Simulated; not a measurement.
# A computed series for Mg2Si: pressure series

The parent structure is Mg2Si (space group Fm-3m, No. 225; a = 6.364 Å).

Cell and atoms are relaxed at each pressure.

Levels (PAW, earlier PAW set): PBE (420 eV, no SOC); r2SCAN (500 eV, spin-orbit coupling left out).

The base cell above is that of PBE; each level relaxes its own structures.

| case | lattice parameter a, PBE | lattice parameter a, r2SCAN |
|---|---|---|
| pressure −2 GPa | 6.450 Å | 6.419 Å |
| pressure −1 GPa | 6.405 Å | 6.378 Å |
| pressure 0.9 GPa | 6.330 Å | 6.308 Å |
| pressure 2.1 GPa | 6.288 Å | 6.269 Å |
| pressure 4.5 GPa | 6.213 Å | 6.198 Å |
| pressure 9 GPa | 6.097 Å | 6.088 Å |
| pressure 15 GPa | 5.974 Å | 5.969 Å |
| pressure 22.5 GPa | 5.851 Å | 5.849 Å |
| pressure 30 GPa | 5.750 Å | 5.751 Å |

The two levels differ by at most about 0.031 Å. They put the cases in the same order.

The mesh was chosen for an insulator and is coarse for the gapless case. Load acts through the strain it causes; cell and atoms are relaxed under it. Whether these cells are dynamically stable was not tested. Competing high-pressure phases were not computed. The final runs are not spin-polarised.
